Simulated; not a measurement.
Quick settings and what they miss: LaCoN3 (C2/m, 10 atoms in the cell)

Self-consistent single point.

```
LaCoN3
1.0
    5.24308    -1.97622     0.00000
    5.24308     1.97622     0.00000
   -1.67776     0.00000     7.08997
La Co N
2 2 6
Direct
  0.83568   0.83568   0.20027
  0.16432   0.16432   0.79973
  0.54137   0.54137   0.15464
  0.45863   0.45863   0.84536
  0.36665   0.36665   0.02611
  0.63335   0.63335   0.97389
  0.60590   0.60590   0.38024
  0.39410   0.39410   0.61976
  0.35045   0.35045   0.45939
  0.64955   0.64955   0.54061
```

Computed with LDA (PW92), PAW files made with PBE (plane waves). No starting magnetic moments were set in any run, and magnetic orders on cobalt weren't compared, so the gap and energies needn't be those of the magnetic ground state.

Base settings: basis.ecutwfc = 420 eV; kpoints.mp_grid.grid = 7 7 4; hamiltonian.xc = lda; hamiltonian.pseudopotentials = {kind: paw} (the program's default PAW files); scf.occupations.method = gaussian; scf.occupations.width = 0.01 eV.

Tight run (finer mesh or higher cutoff; not a proven limit): basis.ecutwfc: 420 eV → 590 eV; kpoints.mp_grid.grid: 7 7 4 → 10 10 6; scf.convergence.dr2_threshold: default (1e-07 eV) → 1e-09 eV. It gave top of the valence band (on the code's own zero) 10.41 eV; gap on the k-point mesh 0.44 eV; pressure 3.85 GPa; largest force (vector length) 1.415 eV/Å.

Quick runs, as changes from the base:
- A: the base itself
- B: basis.ecutwfc: 420 eV → 335 eV; kpoints.mp_grid.grid: 7 7 4 → 6 6 6; scf.occupations.method: gaussian → methfessel_paxton; scf.occupations.width: 0.01 eV → 0.2 eV
- C: basis.ecutwfc: 420 eV → 210 eV; kpoints.mp_grid.grid: 7 7 4 → 4 4 4
- D: basis.ecutwfc: 420 eV → 295 eV; kpoints.mp_grid.grid: 7 7 4 → 4 4 4; scf.convergence.dr2_threshold: default (1e-07 eV) → 0.001 eV
- E: basis.ecutwfc: 420 eV → 250 eV; kpoints.mp_grid.grid: 7 7 4 → 1 1 1; scf.occupations.width: 0.01 eV → 0.2 eV
- F: basis.ecutwfc: 420 eV → 335 eV; kpoints.mp_grid.grid: 7 7 4 → 2 2 2; scf.occupations.method: gaussian → methfessel_paxton; scf.occupations.width: 0.01 eV → 0.272 eV

Energies are extrapolated to zero smearing width, which holds to low order in the width alone.

Dashes: gap of B, E, F, left out as unsure on this mesh or at this smearing.

Gaps are read on each run's own mesh, which may miss the band edges.

The count of work is k-points × plane waves × bands × iterations; it is no time. 

Pressures in the table are the program's without its Pulay estimate, at a fixed set of plane waves; the tight run's value above holds the estimate.

The starting cell comes from a database of computed structures (which also holds hypothetical and non-ambient phases and stackings), without a prior relaxation at this level. Its lattice was rescaled by a random factor within 2.5 % of one. In the base run, with a pressure of about 4 GPa the cell is away from its equilibrium volume at this level. In the base run, forces exceed 1 eV/Å.

```csv
run,energy less tight (meV/atom),pressure less tight (GPa),largest miss in a force vector (eV/Å),gap on the mesh less tight (eV),count of work / tight
A,3.1,-0.28,0.010,0.011,0.18
B,60.6,-5.08,0.080,–,0.15
C,3291.7,-141.70,3.436,-0.053,0.024
D,237.3,-16.69,0.314,0.018,0.030
E,734.6,-61.71,2.042,–,0.0013
F,77.3,-4.60,0.322,–,0.013
```

Among the runs at the tight run's level, the energy misses run from 3.1 to 3291.7 meV/atom.

Keys are those of the program.
